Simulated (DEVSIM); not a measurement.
Structure: Pt/Ta2O5/p-Ge capacitor, at 300 K.

```
layer (left to right)  material  thickness (nm)  Na (cm⁻³)
---------------------  --------  --------------  ---------
1                         Ta2O5            3.60          -
2                            Ge            5900       1e16
```

Metal gate on the left, work function 5.6 eV. Fixed charge at the semiconductor interface 1.9e11 cm⁻² (in units of +e); interface traps 4.5e10 cm⁻² eV⁻¹, uniform in energy, neutral level at 0.5 of the gap above the valence band.

The device is made up for the run: typed textbook-type constants, with dimensions and the other settings drawn at random. Values at 300 K.

| parameter | Ta2O5 | Ge |
|---|---|---|
| gap (eV) | 4.4 | 0.664 |
| affinity (eV) | 3.3 | 4 |
| permittivity | 24 | 16 |
| Nc (cm⁻³) | - | 1.04e19 |
| Nv (cm⁻³) | - | 6e18 |

Model (solved in DEVSIM): 1D Poisson equation in equilibrium, Boltzmann statistics, complete ionisation; no quantum confinement or tunnelling. Metal contacts follow the ideal Schottky-Mott rule: no Fermi-level pinning, no interface dipoles.

The fixed charge was swept, all else fixed.

```tsv
fixed charge (cm^-2)	flat-band voltage (V)	threshold voltage (band bending 2φF) (V)
-7.31e12	1.30	1.63
-3.56e12	1.20	1.52
1.9e11	1.10	…
3.94e12	0.99	1.32
7.69e12	0.89	1.22
```

Q: Complete the blanks.

A: 
- 1.9e11, threshold voltage (band bending 2φF) (V): 1.42
